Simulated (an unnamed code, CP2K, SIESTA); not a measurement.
# SiS2 (Ibam, 6 atoms in the cell) computed with different codes at matched settings

Band-structure calculation.

```xyz
6
Lattice="-2.9402 5.0224 2.8376 2.9402 -5.0224 2.8376 2.9402 5.0224 -2.8376" Properties=species:S:1:pos:R:3 pbc="T T T"
Si     0.0000     0.0000     4.2564
Si     0.0000     0.0000     1.4188
S      1.7557     3.8647     2.8376
S      1.1846     1.1577     0.0000
S      1.7557     6.1801     0.0000
S      1.1846    -1.1577     2.8376
```

Shared settings, as the unnamed code writes them: kpoints.mp_grid.grid = 6 6 6; scf.occupations.method = fermi_dirac; scf.occupations.width = 0.02 eV. Potentials and cutoffs stand in the table.

| code | model | gap along the path (eV) | smallest direct gap (eV) | cutoff |
|---|---|---|---|---|
| unnamed code | PBE, default PAW files | 2.76 | 2.95 | 420 eV |
| SIESTA | GGA PBE, numerical atomic orbitals DZP, PseudoDojo PBE standard norm-conserving potentials (rewritten from UPF to PSML) | 2.78 | 2.98 | grid 400 Ry |
| CP2K | PBE, GPW, DZVP-MOLOPT-SR-GTH basis, GTH-PBE potentials (GTH_POTENTIALS) | 2.69 | 2.89 | grid 400 Ry |

The spread over the programs that give each value: gap along the path within 0.09 eV; smallest direct gap within 0.09 eV.

SIESTA and CP2K use small atom-centred bases, whose incompleteness enters pressures, forces and empty levels differently from a plane-wave cutoff.

The starting cell comes from a database of computed structures (which also holds hypothetical and non-ambient phases and stackings), without a prior relaxation at this level. Its lattice was rescaled by a random factor within 2.5 % of one.

Keys are those of the unnamed code.
